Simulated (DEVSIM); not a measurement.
Structure: abrupt In0.49Ga0.51P n-p junction, at 300 K.

```
layer (left to right)       material  thickness (μm)  Nd (cm⁻³)  Na (cm⁻³)  τn (s)  τp (s)
---------------------  -------------  --------------  ---------  ---------  ------  ------
1                      In0.49Ga0.51P            16.0     5.5e15          -  3.6e-9  3.6e-9
2                      In0.49Ga0.51P            15.0          -     1.8e14  3.6e-9  3.6e-9
```

Left contact: ohmic. Right contact: ohmic. Voltage is applied to the left contact. Recombination: SRH at mid-gap. Mobility is constant in doping. Where it depends on doping, it is μmin + (μ − μmin)/(1 + (N/Nref)^α).

Constants are typed, rounded textbook-type inputs, not results; the design itself was drawn at random and stands for no fabricated device. Values at 300 K. The table also holds parameters that only a changed run uses.

```csv
parameter,In0.49Ga0.51P
gap (eV),1.89
affinity (eV),4
permittivity,11.8
Nc (cm⁻³),9e17
Nv (cm⁻³),1.3e19
μn (cm²/Vs),1500
μp (cm²/Vs),80
"μn,min",400
"μp,min",15
"Nref,n",2e16
"Nref,p",1.5e17
αn,0.7
αp,0.8
Cn (cm⁶/s),3e-30
Cp (cm⁶/s),3e-30
```

DEVSIM, 1D drift-diffusion, Boltzmann statistics, complete ionisation; no tunnelling, impact ionisation, image-force lowering or self-heating.

Base results: largest field in the device at zero bias (V/cm) 8900; dark forward voltage at 1 A/cm² (V) 1.633; potential step across the device at zero bias (V) 1.469.

Problem. What follows from this one change: thickness of layer 2 15 → 9 μm?

Solution. largest field in the device at zero bias little changed (8900 V/cm); dark forward voltage at 1 A/cm² 1.633 → 1.471 V; potential step across the device at zero bias little changed (1.469 V).

Problem. What follows from this one change: doping Na of layer 2 1.8e+14 → 5.4e+14 cm^-3?

Solution. largest field in the device at zero bias 8900 → 15000 V/cm; dark forward voltage at 1 A/cm² 1.633 → 1.506 V; potential step across the device at zero bias 1.469 → 1.497 V.

Problem. What follows from this one change: minority lifetime in layer 2 3.6e-09 → 1.1e-10 s?

Solution. largest field in the device at zero bias little changed (8900 V/cm); dark forward voltage at 1 A/cm² 1.633 → 1.877 V; potential step across the device at zero bias little changed (1.469 V).

Problem. What follows from this one change: doping Nd of layer 1 5.5e+15 → 5.5e+16 cm^-3?

Solution. largest field in the device at zero bias 8900 → 15000 V/cm; dark forward voltage at 1 A/cm² 1.633 → 1.629 V; potential step across the device at zero bias 1.469 → 1.529 V.

Problem. What follows from this one change: doping-dependent mobility in place of the constant one?

Solution. largest field in the device at zero bias little changed (8900 V/cm); dark forward voltage at 1 A/cm² 1.633 → 1.637 V; potential step across the device at zero bias little changed (1.469 V).
